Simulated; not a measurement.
Mg2Sn: pressure 9 GPa

The reference is Mg$_{2}$Sn (space group Fm-3m, No. 225; a = 6.7456 Å).

Perturbation: a hydrostatic pressure of 9 GPa.

Method: PBEsol (plane waves to 420 eV, PAW, no SOC), earlier PAW set. k-mesh 12×12×12 (Γ-centred); smearing 0.05 eV (Fermi–Dirac).

The volume per atom drops by 3.57 Å³, from 25.58 Å³ to 22.01 Å³ and the shortest interatomic distance falls by 0.143 Å (2.921 Å → 2.778 Å). The enthalpy H = E + PV relative to the base's energy amounts to +1.32 eV/atom and the band gap stays zero.

Final structure:

```xyz
3
Lattice="0.0000 3.2078 3.2078 3.2078 0.0000 3.2078 3.2078 3.2078 0.0000" Properties=species:S:1:pos:R:3 pbc="T T T"
Sn     0.0000     0.0000     0.0000
Mg     1.6039     1.6039     1.6039
Mg     4.8118     4.8118     4.8118
```

Cost of the whole job for the changed cell (relaxation, final SCF and bands): around 40 core-seconds (rough).

Load acts through the strain it causes; cell and atoms are relaxed under it. No phonon test of stability was made. Competing high-pressure phases were not computed.

The program is a first-principles code.
